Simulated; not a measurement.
Start of a relaxation of Si/Si0.125Ge0.875 zinc blende (001) superlattice on Si (the alloy is one fixed pattern in a 16-atom cell, repeated, and so ordered):

```
CELL_PARAMETERS angstrom
      7.73808     0.00000     0.00000
      0.00000     7.73808     0.00000
      0.00000     0.00000    34.09760
ATOMIC_POSITIONS crystal
  Si 0.00000 0.00000 0.00000
  Si 0.00000 0.50000 0.00000
  Si 0.50000 0.00000 0.00000
  Si 0.50000 0.50000 0.00000
  Si 0.25000 0.00000 0.04009
  Si 0.25000 0.50000 0.04009
  Si 0.75000 0.00000 0.04009
  Si 0.75000 0.50000 0.04009
  Si 0.25000 0.25000 0.08017
  Si 0.25000 0.75000 0.08017
  Si 0.75000 0.25000 0.08017
  Si 0.75000 0.75000 0.08017
  Si 0.00000 0.25000 0.12026
  Si 0.00000 0.75000 0.12026
  Si 0.50000 0.25000 0.12026
  Si 0.50000 0.75000 0.12026
  Si 0.00000 0.00000 0.16034
  Si 0.00000 0.50000 0.16034
  Si 0.50000 0.00000 0.16034
  Si 0.50000 0.50000 0.16034
  Si 0.25000 0.00000 0.20043
  Si 0.25000 0.50000 0.20043
  Si 0.75000 0.00000 0.20043
  Si 0.75000 0.50000 0.20043
  Si 0.25000 0.25000 0.24052
  Si 0.25000 0.75000 0.24052
  Si 0.75000 0.25000 0.24052
  Si 0.75000 0.75000 0.24052
  Si 0.00000 0.25000 0.28060
  Si 0.00000 0.75000 0.28060
  Si 0.50000 0.25000 0.28060
  Si 0.50000 0.75000 0.28060
  Si 0.00000 0.00000 0.32069
  Si 0.00000 0.50000 0.32069
  Si 0.50000 0.00000 0.32069
  Si 0.50000 0.50000 0.32069
  Si 0.25000 0.00000 0.36077
  Si 0.25000 0.50000 0.36077
  Si 0.75000 0.00000 0.36077
  Si 0.75000 0.50000 0.36077
  Si 0.25000 0.25000 0.40086
  Si 0.25000 0.75000 0.40086
  Si 0.75000 0.25000 0.40086
  Si 0.75000 0.75000 0.40086
  Si 0.00000 0.25000 0.44095
  Si 0.00000 0.75000 0.44095
  Si 0.50000 0.25000 0.44095
  Si 0.50000 0.75000 0.44095
  Ge 0.00000 0.00000 0.48103
  Ge 0.00000 0.50000 0.48103
  Ge 0.50000 0.00000 0.48103
  Ge 0.50000 0.50000 0.48103
  Si 0.25000 0.00000 0.52428
  Ge 0.25000 0.50000 0.52428
  Ge 0.75000 0.00000 0.52428
  Ge 0.75000 0.50000 0.52428
  Si 0.25000 0.25000 0.56753
  Ge 0.25000 0.75000 0.56753
  Ge 0.75000 0.25000 0.56753
  Ge 0.75000 0.75000 0.56753
  Ge 0.00000 0.25000 0.61077
  Ge 0.00000 0.75000 0.61077
  Ge 0.50000 0.25000 0.61077
  Ge 0.50000 0.75000 0.61077
  Ge 0.00000 0.00000 0.65402
  Ge 0.00000 0.50000 0.65402
  Ge 0.50000 0.00000 0.65402
  Ge 0.50000 0.50000 0.65402
  Si 0.25000 0.00000 0.69727
  Ge 0.25000 0.50000 0.69727
  Ge 0.75000 0.00000 0.69727
  Ge 0.75000 0.50000 0.69727
  Si 0.25000 0.25000 0.74052
  Ge 0.25000 0.75000 0.74052
  Ge 0.75000 0.25000 0.74052
  Ge 0.75000 0.75000 0.74052
  Ge 0.00000 0.25000 0.78376
  Ge 0.00000 0.75000 0.78376
  Ge 0.50000 0.25000 0.78376
  Ge 0.50000 0.75000 0.78376
  Ge 0.00000 0.00000 0.82701
  Ge 0.00000 0.50000 0.82701
  Ge 0.50000 0.00000 0.82701
  Ge 0.50000 0.50000 0.82701
  Si 0.25000 0.00000 0.87026
  Ge 0.25000 0.50000 0.87026
  Ge 0.75000 0.00000 0.87026
  Ge 0.75000 0.50000 0.87026
  Si 0.25000 0.25000 0.91351
  Ge 0.25000 0.75000 0.91351
  Ge 0.75000 0.25000 0.91351
  Ge 0.75000 0.75000 0.91351
  Ge 0.00000 0.25000 0.95675
  Ge 0.00000 0.75000 0.95675
  Ge 0.50000 0.25000 0.95675
  Ge 0.50000 0.75000 0.95675
```

Calculation: PBE (plane waves to 420 eV, PAW). Spin–orbit coupling is left out. Its k-point mesh 4×4×1, Fermi–Dirac width 0.01 eV.

Held fixed: cell quantities a, b, angles; free forces relaxed under 0.025 eV/Å.

Task: What does it relax into, and how much energy is released?

Result: The energy falls by 0.349 eV, and the end has space group P2/m.

```
CELL_PARAMETERS angstrom
      7.73808     0.00000     0.00000
      0.00000     7.73808     0.00000
      0.00000     0.00000    34.03949
ATOMIC_POSITIONS crystal
  Si 0.00035 0.00073 0.99909
  Si 0.00193 0.49910 0.99884
  Si 0.49965 0.00073 0.99909
  Si 0.49807 0.49910 0.99884
  Si 0.25000 0.99979 0.03914
  Si 0.25000 0.49993 0.03932
  Si 0.75000 0.00106 0.03895
  Si 0.75000 0.49900 0.03838
  Si 0.25000 0.24972 0.07930
  Si 0.25000 0.75003 0.07936
  Si 0.75000 0.25057 0.07921
  Si 0.75000 0.74957 0.07867
  Si 0.99992 0.25012 0.11937
  Si 0.99941 0.74982 0.11921
  Si 0.50008 0.25012 0.11937
  Si 0.50059 0.74982 0.11921
  Si 0.99950 0.99986 0.15942
  Si 0.99984 0.50010 0.15947
  Si 0.50050 0.99986 0.15942
  Si 0.50016 0.50010 0.15947
  Si 0.25000 0.99971 0.19957
  Si 0.25000 0.50028 0.19955
  Si 0.75000 0.00002 0.19965
  Si 0.75000 0.49997 0.19963
  Si 0.25000 0.25028 0.23977
  Si 0.25000 0.74973 0.23980
  Si 0.75000 0.24998 0.23971
  Si 0.75000 0.75003 0.23973
  Si 0.99954 0.25013 0.27992
  Si 0.99987 0.74991 0.27989
  Si 0.50046 0.25013 0.27992
  Si 0.50013 0.74991 0.27989
  Si 0.99993 0.99989 0.31999
  Si 0.99942 0.50018 0.32014
  Si 0.50007 0.99989 0.31999
  Si 0.50058 0.50018 0.32014
  Si 0.25000 0.00029 0.36006
  Si 0.25000 0.49996 0.35999
  Si 0.75000 0.99945 0.36014
  Si 0.75000 0.50041 0.36068
  Si 0.25000 0.25021 0.40022
  Si 0.25000 0.75007 0.40004
  Si 0.75000 0.24895 0.40040
  Si 0.75000 0.75100 0.40097
  Si 0.00034 0.24927 0.44028
  Si 0.00193 0.75090 0.44052
  Si 0.49966 0.24927 0.44028
  Si 0.49807 0.75090 0.44052
  Ge 0.00478 0.00064 0.48255
  Ge 0.00070 0.49957 0.48185
  Ge 0.49522 0.00064 0.48255
  Ge 0.49930 0.49957 0.48185
  Si 0.25000 0.00408 0.52574
  Ge 0.25000 0.49617 0.52587
  Ge 0.75000 0.99984 0.52507
  Ge 0.75000 0.50028 0.52540
  Si 0.25000 0.24597 0.56751
  Ge 0.25000 0.75440 0.56752
  Ge 0.75000 0.24901 0.56865
  Ge 0.75000 0.75103 0.56897
  Ge 0.00554 0.24844 0.61078
  Ge 0.00246 0.75163 0.61194
  Ge 0.49446 0.24844 0.61078
  Ge 0.49754 0.75163 0.61194
  Ge 0.00558 0.00156 0.65566
  Ge 0.00232 0.49856 0.65457
  Ge 0.49442 0.00156 0.65566
  Ge 0.49768 0.49856 0.65457
  Si 0.25000 0.00411 0.69883
  Ge 0.25000 0.49581 0.69889
  Ge 0.75000 0.00085 0.69780
  Ge 0.75000 0.49922 0.69781
  Si 0.25000 0.24589 0.74055
  Ge 0.25000 0.75419 0.74049
  Ge 0.75000 0.24916 0.74158
  Ge 0.75000 0.75077 0.74157
  Ge 0.00559 0.24845 0.78372
  Ge 0.00232 0.75144 0.78481
  Ge 0.49441 0.24845 0.78372
  Ge 0.49768 0.75144 0.78481
  Ge 0.00553 0.00156 0.82859
  Ge 0.00245 0.49837 0.82744
  Ge 0.49447 0.00156 0.82859
  Ge 0.49755 0.49837 0.82744
  Si 0.25000 0.00402 0.87186
  Ge 0.25000 0.49560 0.87186
  Ge 0.75000 0.00099 0.87073
  Ge 0.75000 0.49897 0.87041
  Si 0.25000 0.24592 0.91363
  Ge 0.25000 0.75383 0.91351
  Ge 0.75000 0.25015 0.91431
  Ge 0.75000 0.74973 0.91397
  Ge 0.00479 0.24935 0.95682
  Ge 0.00071 0.75044 0.95752
  Ge 0.49521 0.24935 0.95682
  Ge 0.49929 0.75044 0.95752
```
